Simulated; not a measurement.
Start of a relaxation of a bare Li wire along [100], 21 atoms a period:

```
CELL_PARAMETERS angstrom
     21.50000     0.00000     0.00000
      0.00000    21.50000     0.00000
      0.00000     0.00000     3.44000
ATOMIC_POSITIONS crystal
  Li 0.26000 0.42000 0.50000
  Li 0.26000 0.58000 0.50000
  Li 0.34000 0.34000 0.00000
  Li 0.34000 0.50000 0.00000
  Li 0.34000 0.66000 0.00000
  Li 0.42000 0.26000 0.50000
  Li 0.42000 0.42000 0.50000
  Li 0.42000 0.58000 0.50000
  Li 0.42000 0.74000 0.50000
  Li 0.50000 0.34000 0.00000
  Li 0.50000 0.50000 0.00000
  Li 0.50000 0.66000 0.00000
  Li 0.58000 0.26000 0.50000
  Li 0.58000 0.42000 0.50000
  Li 0.58000 0.58000 0.50000
  Li 0.58000 0.74000 0.50000
  Li 0.66000 0.34000 0.00000
  Li 0.66000 0.50000 0.00000
  Li 0.66000 0.66000 0.00000
  Li 0.74000 0.42000 0.50000
  Li 0.74000 0.58000 0.50000
```

These are PBE (plane waves to 420 eV, PAW) values and carry that method's errors. Mesh 1×1×18. No spin polarisation. Isolated but for its images some 11 Å away. An idealised model, cut from the bulk lattice. Fermi–Dirac width 0.05 eV. Atoms and the period are free.

Question: What does it relax into, and how much energy is released?

Answer: The free energy falls by 0.251 eV a period.

```
CELL_PARAMETERS angstrom
     21.50000     0.00000     0.00000
      0.00000    21.50000     0.00000
      0.00000     0.00000     3.26913
ATOMIC_POSITIONS crystal
  Li 0.25493 0.42951 0.50000
  Li 0.25493 0.57049 0.50000
  Li 0.34288 0.34288 0.00000
  Li 0.34152 0.50000 0.00000
  Li 0.34288 0.65712 0.00000
  Li 0.42951 0.25493 0.50000
  Li 0.42040 0.42040 0.50000
  Li 0.42040 0.57960 0.50000
  Li 0.42951 0.74507 0.50000
  Li 0.50000 0.34152 0.00000
  Li 0.50000 0.50000 0.00000
  Li 0.50000 0.65848 0.00000
  Li 0.57049 0.25493 0.50000
  Li 0.57960 0.42040 0.50000
  Li 0.57960 0.57960 0.50000
  Li 0.57049 0.74507 0.50000
  Li 0.65712 0.34288 0.00000
  Li 0.65848 0.50000 0.00000
  Li 0.65712 0.65712 0.00000
  Li 0.74507 0.42951 0.50000
  Li 0.74507 0.57049 0.50000
```
